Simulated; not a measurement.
Step 1 of the relaxation of Y on the Ga site + N vacancy in wurtzite GaN, charge +1: positions (Å) and forces (eV/Å). Method: PBE, PAW (plane waves to 420 eV). 2×2×2 shifted k-points, no spin polarisation. The relaxation began from the geometry relaxed at the charge before, with small random moves.

```
95
Lattice="9.6554 0.0000 0.0000 0.0000 11.1491 0.0000 0.0000 0.0000 10.4862" Properties=species:S:1:pos:R:3:forces:R:3 pbc="T T T"
Y      0.0521     2.0797     5.0766   -0.8245   -1.4970    0.8240
Ga    -0.0988     3.8004     2.6123    0.9337   -0.1163   -1.1445
Ga     1.6485     0.8677     2.6048    0.2156    0.2108   -0.4526
Ga     1.5109     4.6897     5.2863    1.1708    0.7386    0.0820
N     -0.0337     1.8233     2.0136    0.6597    1.0166    0.7825
N      1.7210     0.8163     4.5442    0.0866    0.7449   -0.0020
N      1.6076     4.6356     1.9819   -0.7142    0.0877    0.4208
Ga    -0.0026     1.8604    10.4941    0.1619   -0.1323   -0.3018
Ga     0.0241     3.7529     7.9314   -0.4271   -0.4839    0.0060
Ga     1.5959     0.9125     7.8630    0.7882    0.0110    0.5080
Ga     1.6000     4.6507    10.4935    0.2456    0.0895   -0.0917
N      0.0399     1.8653     7.3369   -0.5749    0.6400   -0.7801
N     -0.0022     3.7253     9.8756   -0.1700    0.0470    0.1670
N      1.6170     0.9252     9.8699   -0.1316    0.0644   -0.0600
N      1.6119     4.6715     7.3164   -0.1033   -0.2731   -1.2059
Ga     0.0097     7.4548     5.2363   -0.0537    0.2135    0.1737
Ga    -0.0027     9.2905     2.6232   -0.0665    0.0666   -0.0560
Ga     1.6037     6.5102     2.6250    0.0531    0.0853   -0.1880
Ga     1.6381    10.1926     5.2351   -0.0355   -0.4905    0.3746
N     -0.0052     7.4409     1.9685    0.0433   -0.2174    0.0575
N      0.0039     9.3000     4.5979    0.0340   -0.0266   -0.1025
N      1.6161     6.5166     4.6014   -0.2656   -0.3612    0.0208
N      1.6185    10.1907     1.9590   -0.1828   -0.0360    0.0668
Ga    -0.0037     7.4353    10.4791   -0.0059    0.2044   -0.0007
Ga     0.0028     9.2974     7.8618   -0.0058    0.0665   -0.0849
Ga     1.6178     6.5230     7.8916   -0.0291    0.5830    0.0305
Ga     1.6168    10.2105    10.4808   -0.0262   -0.0449   -0.1237
N      0.0079     7.4411     7.2148    0.1153   -0.1709   -0.1079
N      0.0032     9.2918     9.8245    0.0266   -0.0335    0.1643
N      1.6088     6.5184     9.8596   -0.0108   -0.2593   -0.0505
N      1.6205    10.2238     7.2219   -0.0309   -0.1939   -0.1703
Ga     3.2653     1.8532     5.2164   -0.0947   -0.5803    0.6716
Ga     3.1906     3.7127     2.6324    0.2378   -0.1883   -0.0603
Ga     4.8284     0.9285     2.6194    0.0448   -0.0625   -0.0911
Ga     4.8297     4.6409     5.2416   -0.0334    0.2139    0.2433
N      3.2229     1.8651     1.9625   -0.1439   -0.0396    0.2435
N      3.1618     3.6983     4.6358   -0.3707    0.4254   -0.3718
N      4.8319     0.9195     4.5931    0.0254    0.1299   -0.1185
N      4.8076     4.6405     1.9775    0.0737   -0.1087    0.2147
Ga     3.2296     1.8575    10.4809   -0.0440   -0.0928    0.0014
Ga     3.2319     3.7181     7.8843    0.2429   -0.3573   -0.0315
Ga     4.8403     0.9269     7.8622   -0.1550   -0.0415    0.0101
Ga     4.8234     4.6440    10.4860    0.0443    0.0326   -0.0475
N      3.2267     1.8634     7.2221   -0.1713    0.0200   -0.1828
N      3.2178     3.7168     9.8592   -0.1353    0.1207   -0.1337
N      4.8311     0.9289     9.8364    0.0160   -0.0247   -0.0393
N      4.8406     4.6390     7.2110   -0.1584    0.0495   -0.0584
Ga     3.2370     7.4145     5.2507    0.1221    0.1883    0.1127
Ga     3.2183     9.2775     2.6244    0.2115   -0.0251   -0.0190
Ga     4.8205     6.4957     2.6122    0.0384    0.0994    0.0224
Ga     4.8332    10.2074     5.2356    0.0750    0.0078    0.0961
N      3.2160     7.4189     1.9782   -0.0849    0.0350    0.0114
N      3.2365     9.2599     4.5987   -0.0443   -0.1292   -0.0691
N      4.8347     6.4851     4.5926   -0.0605   -0.2301   -0.0631
N      4.8272    10.2195     1.9711   -0.1252    0.0246    0.0857
Ga     3.2234     7.4355    10.4869    0.0750    0.0332    0.0659
Ga     3.2344     9.2913     7.8639   -0.0843    0.1262    0.0575
Ga     4.8327     6.4955     7.8614    0.0555    0.1223    0.1279
Ga     4.8255    10.2165    10.4845    0.1175    0.0497   -0.0066
N      3.2270     7.4383     7.2240   -0.0480   -0.2465   -0.0516
N      3.2275     9.2861     9.8402   -0.0713   -0.0125   -0.0586
N      4.8263     6.4972     9.8441    0.0122   -0.0412   -0.1174
N      4.8294    10.2210     7.2118    0.0870   -0.0164   -0.0389
Ga     6.4133     1.8778     5.2293   -0.1136   -1.0080    0.4416
Ga     6.4265     3.7224     2.6174   -0.2229   -0.1989   -0.1339
Ga     8.0325     0.8981     2.5716   -0.9984   -0.3543    0.4873
Ga     8.1518     4.6822     5.2062   -0.9956    0.6457   -0.1549
N      6.4257     1.8694     1.9583    0.1471    0.0986    0.0110
N      6.4692     3.6871     4.6173    0.3870    0.8820   -0.5824
N      7.8994     0.8439     4.5647    1.0361    0.6398   -0.3848
N      8.0086     4.6891     1.8956   -0.1308   -0.1908    1.1946
Ga     6.4319     1.8667    10.4686   -0.0863   -0.1472    0.1340
Ga     6.4519     3.7201     7.8363   -0.1385   -0.2669    0.0019
Ga     8.0669     0.9512     7.9059   -0.2487   -0.4131   -0.4648
Ga     8.0256     4.6582    10.4601    0.0015    0.0804   -0.6380
N      6.4404     1.8508     7.2118    0.2752    0.2600    0.0486
N      6.4336     3.7128     9.8134    0.0881    0.2240   -0.0019
N      8.0453     0.9261     9.8620    0.0433    0.1188    0.1752
N      8.0638     4.6624     7.1597    0.4282   -0.4609    0.3656
Ga     6.4313     7.4184     5.2443   -0.1014    0.1430    0.1030
Ga     6.4227     9.2831     2.6200    0.0520    0.1038   -0.0252
Ga     8.0353     6.5263     2.6009   -0.1544    0.4308   -0.0736
Ga     8.0276    10.1958     5.2426   -0.0869   -0.0884    0.1151
N      6.4147     7.4407     1.9596    0.1853   -0.2461    0.0680
N      6.4292     9.2563     4.5882   -0.0239   -0.0191    0.0529
N      8.0528     6.5374     4.5745    0.2029   -0.5224   -0.0463
N      8.0354    10.2011     1.9578    0.1519   -0.0818    0.0238
Ga     6.4383     7.4311    10.4738   -0.1621    0.1395   -0.0307
Ga     6.4362     9.2879     7.8615    0.0916    0.1065   -0.0037
Ga     8.0627     6.5061     7.8436   -0.1364    0.4190    0.0455
Ga     8.0489    10.2106    10.4763   -0.0881   -0.1460   -0.0282
N      6.4424     7.4270     7.2159    0.0025   -0.1054   -0.0669
N      6.4340     9.2864     9.8346    0.0276    0.0444   -0.0229
N      8.0444     6.5202     9.8147    0.0804   -0.3351    0.0493
N      8.0524    10.2178     7.2129   -0.0423    0.2331    0.1807
```

The cell's energy here lies 0.72 eV above the relaxed end, reached after 6 steps.
